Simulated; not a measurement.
## Effect of uniaxial strain ε_xx = +4.36 % on CaF2

Take CaF₂ in the fluorite structure (space group Fm-3m, No. 225; a = 5.420 Å) as the base. Axes: x, y, z lie along the cube axes.

Now apply this change: the cell is stretched by 4.36 % along x with no lateral relaxation, atoms relaxed at fixed cell.

Method: plane-wave PAW DFT at the PBEsol level (unnamed code 420 eV), no SOC, earlier PAW set. k-mesh 11×11×11 (Γ-centred); smearing 0.05 eV (Fermi–Dirac).

```json
[
 {"quantity": "volume per atom", "base": "13.27 Å³", "changed": "13.85 Å³", "shift": "+0.58 Å³"},
 {"quantity": "space group", "base": "Fm-3m (No. 225)", "changed": "I4/mmm (No. 139)", "shift": "–"},
 {"quantity": "shortest interatomic distance", "base": "2.347 Å", "changed": "2.382 Å", "shift": "+0.035 Å"},
 {"quantity": "energy relative to the base (free energy F)", "base": "0 meV/atom", "changed": "+12 meV/atom", "shift": "+12 meV/atom"},
 {"quantity": "band gap (an upper bound: an edge found on the path is not a true extremum; both cells)", "base": "7.25 eV", "changed": "6.88 eV", "shift": "-0.37 eV"},
 {"quantity": "stress (xx, yy, zz, yz, xz, xy; compression positive)", "base": "–", "changed": "(-6.64, -1.71, -1.71, 0.00, 0.00, 0.00) GPa", "shift": "–"}
]
```

Final structure:

```
CELL_PARAMETERS angstrom
      0.00000     2.71018     2.71018
      2.82834     0.00000     2.71018
      2.82834     2.71018     0.00000
ATOMIC_POSITIONS crystal
  Ca 0.00000 0.00000 0.00000
  F  0.25000 0.25000 0.25000
  F  0.75000 0.75000 0.75000
```

No phonon test of stability was made.
